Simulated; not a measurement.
**Response to strain in PtSe2**

Take PtSe₂ in the CdI2 type structure (space group P-3m1, No. 164; a = 3.7385 Å, c = 4.6350 Å; layered; relaxed with 0.1 eV smearing) as the base. Axes: x lies along a and z along c of the hexagonal cell.

Strains are applied to the cell and any free atomic positions relax; under biaxial strain the out-of-plane vector relaxes too.

The values are results of PBEsol-D3(BJ) (PAW; 420 eV plane waves; spin-orbit coupling left out), not measurements.

Notes on the quantities. pressure: mean of the normal stresses, compression positive.

| case | pressure | out-of-plane strain |
|---|---|---|
| base | 0.0 GPa | – |
| biaxial strain −2.00 %, plane normal [001], relaxed out of plane | 2.9 GPa | +2.66 % |
| biaxial strain −1.50 %, plane normal [001], relaxed out of plane | 2.2 GPa | +1.97 % |
| biaxial strain −1.00 %, plane normal [001], relaxed out of plane | 1.5 GPa | +1.30 % |
| biaxial strain +0.50 %, plane normal [001], relaxed out of plane | -0.7 GPa | -0.63 % |
| biaxial strain +1.00 %, plane normal [001], relaxed out of plane | -1.4 GPa | -1.25 % |
| biaxial strain +1.50 %, plane normal [001], relaxed out of plane | -2.1 GPa | -1.86 % |
| biaxial strain +2.00 %, plane normal [001], relaxed out of plane | -2.8 GPa | -2.46 % |
| biaxial strain +2.50 %, plane normal [001], relaxed out of plane | -3.4 GPa | -3.06 % |
| biaxial strain +3.00 %, plane normal [001], relaxed out of plane | -4.1 GPa | -3.65 % |

Stability against distortions was not tested. All final runs are without spin polarisation.
